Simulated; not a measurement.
The reference is NaF in the rock salt structure (space group Fm-3m, No. 225).

```
NaF
1.0
    0.00000     2.31454     2.31454
    2.31454     0.00000     2.31454
    2.31454     2.31454     0.00000
Na F
1 1
Direct
  0.00000   0.00000   0.00000
  0.50000   0.50000   0.50000
```

Cartesian axes are those of the cell as printed.

Method: plane-wave PAW DFT at the PBEsol level (unnamed code 420 eV), no SOC.

It is then changed as follows: the cell is stretched by 3.00 % along z with no lateral relaxation; the atoms relax in the strained cell.

**Question.** Predict the stress tensor and what it implies for the stiffness.

**Answer.** Stress of the strained cell less that of the base (GPa, compression positive):
```
  -0.63    0.00    0.00
   0.00   -0.63    0.00
   0.00    0.00   -2.48
```

Then −Δσ_ii/ε with ε = 0.0300 gives secant stiffness values (nonlinear terms included at this strain): C33 ≈ 83 GPa, C13 ≈ 21 GPa and C23 ≈ 21 GPa.

Stability against distortions was not tested.
